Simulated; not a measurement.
A thermal frame of free sheet of monolayer 1H MoSe2, cell Mo20Se40, with vacuum along z, from MD with PBE, large-core Se at 900 K. Level of theory: PBE, large-core Se (plane waves, PAW).

- plane-wave cutoff: 420 eV
- k-points: Γ only
- Fermi-Dirac width: 0.078 eV
- spin: not polarised; no spin-orbit coupling

A check of the k-sampling: on the last frame of the same run a denser mesh moved the PBE, large-core Se forces by 0.021 eV/Å rms and the free energy by 6 meV/atom.

```xyz
60
Lattice="13.2796 0.0000 0.0000 -8.2997 14.3756 0.0000 0.0000 0.0000 16.3378" Properties=species:S:1:pos:R:3:forces:R:3 pbc="T T T"
Se    1.5540    1.2565    9.7247   2.517  -1.271   1.514
Se    1.7890    0.9992    6.5562  -1.465   0.117  -1.786
Mo    0.0343    2.0795    8.1729  -2.984  -0.163  -1.823
Se   -0.1402    3.9383    9.9105   0.253   0.170  -0.265
Se   -0.0891    3.8922    6.3964  -0.532   0.147   1.166
Mo   -1.8728    4.8930    8.3322   1.976  -0.913  -1.856
Se   -1.7354    6.9022    9.7205   0.061  -0.232   1.018
Se   -1.6974    6.6848    6.5107  -0.411   0.178   0.250
Mo   -3.5265    7.6855    8.0956   1.759   0.455   3.020
Se   -3.4993    9.5442   10.0480   0.778  -0.316  -0.693
Se   -3.5656    9.6723    6.6654   0.064   0.225  -0.443
Mo   -5.0611   10.7267    8.5381   0.010  -0.720  -1.129
Se   -4.9719   12.6177   10.1594  -0.432   0.762  -1.001
Se   -5.0480   12.3607    6.5226   0.247   1.229   1.515
Mo   -6.5952   13.5685    8.2242   0.048  -0.357   2.142
Se    4.9272    1.1100    9.8498   0.111  -0.547  -0.288
Se    5.1492    0.8579    6.4348  -1.177   0.074   0.093
Mo    3.4051    1.9977    7.9826   0.376  -0.188   1.262
Se    3.3829    3.6964    9.7332  -0.829   1.652   0.186
Se    3.2622    4.0139    6.3218  -0.022  -0.887   0.420
Mo    1.5631    4.7331    8.1468   0.986   1.107   0.231
Se    1.6447    6.6679    9.9064   0.159  -0.402  -0.142
Se    1.6622    6.6644    6.4921   0.814   0.004  -0.215
Mo    0.1407    7.5632    8.1255  -3.044   1.423   1.446
Se   -0.2256    9.7304    9.8838   0.939  -1.786   0.746
Se   -0.1143    9.3752    6.5028   0.285   1.847   0.585
Mo   -1.8502   10.5056    8.2603   0.448   0.083  -0.564
Se   -1.8344   12.3763    9.9702   0.835   0.931  -0.613
Se   -1.7067   12.3316    6.5131  -0.227   0.707   0.855
Mo   -3.3711   13.4678    8.2968  -0.228  -0.769  -1.127
Se    8.3761    1.0204    9.8135  -2.100  -0.424   0.935
Se    8.3156    0.9594    6.4456  -0.248   0.034   0.885
Mo    6.5578    1.9466    8.1388   1.957  -0.348   0.581
Se    6.4989    3.9630    9.7021  -0.338  -0.959   1.250
Se    6.6168    3.8047    6.5069  -0.701   0.724  -1.135
Mo    4.8776    4.8486    8.0631   0.018   0.535   0.069
Se    4.9015    6.6880    9.8553  -0.299   0.245   0.233
Se    4.8895    6.9605    6.6051   0.812  -0.047   0.243
Mo    3.2136    7.7716    8.2626   0.566   0.362  -0.522
Se    3.1915    9.6842    9.9842   0.036  -0.123   0.124
Se    3.3813    9.9337    6.5671  -0.458  -1.066   1.509
Mo    1.5040   10.5529    8.3535   0.979   1.163  -2.143
Se    1.4930   12.6240    9.9278   0.304  -0.682  -0.008
Se    1.7109   12.4863    6.5966  -0.717   0.077   1.160
Mo   -0.1072   13.4587    8.1902   0.109  -0.597  -0.147
Se   11.5667    1.2240    9.9446   0.995  -0.279   0.470
Se   11.4605    1.0013    6.5518   1.391   0.382   0.008
Mo    9.9469    1.9105    8.2604  -0.948   2.149  -1.450
Se    9.6639    3.9616    9.8876   0.801  -0.716   0.274
Se    9.8507    3.9082    6.6752  -0.014  -0.343  -0.950
Mo    8.1139    4.9081    8.1545   0.780  -0.110  -0.041
Se    8.2594    6.5834   10.0080   0.084   1.259  -0.400
Se    8.1314    6.8708    6.5605  -0.895  -0.588  -1.010
Mo    6.6854    7.7721    8.4511  -1.496   0.310  -1.380
Se    6.6362    9.6408   10.2766  -0.670   0.481  -1.239
Se    6.6842    9.8184    6.8274  -1.443  -0.481   0.513
Mo    4.9107   10.8011    8.4734   0.365  -0.912  -1.018
Se    4.8828   12.7660   10.0262   1.141  -0.221   0.567
Se    4.8815   12.8429    6.7813   0.563  -2.065  -1.327
Mo    3.2963   13.6434    8.3898  -1.885  -0.318  -0.554
```

free energy on this k-sampling (the code's own zero, frozen cores included): -202283.4 eV
rms force component: 0.987 eV/Å
largest force: 3.66 eV/Å on atom 24
Kohn-Sham gap at the supercell's Γ point: 1.09 eV
